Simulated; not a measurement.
Lattice thermal conductivity of zinc blende ZnS at 300 K from the linearised phonon Boltzmann equation (three-phonon plus isotope scattering) (plane waves, PAW). Reference run: PBEsol, third-order constants from a 54-atom supercell out to 4.9 Å, harmonic mesh 6×6×6, k mesh 6×6×6, scattering mesh 17×17×17. Another polymorph of this substance is known too; which is more stable was not tested here. Dynamical quadrupoles are not included, which affects long acoustic waves in this non-centrosymmetric crystal.

```json
[
 {"run": "PBEsol, reference", "highest ν (THz)": "10.15", "κ (W/m/K)": "54"},
 {"run": "PBE", "highest ν (THz)": "9.78", "κ (W/m/K)": "[?]"},
 {"run": "r2SCAN", "highest ν (THz)": "10.26", "κ (W/m/K)": "42"}
]
```

Problem. What belongs in the gaps?

Solution. 
- PBE, κ (W/m/K): 37

The program is a quantum-chemistry and plane-wave code.
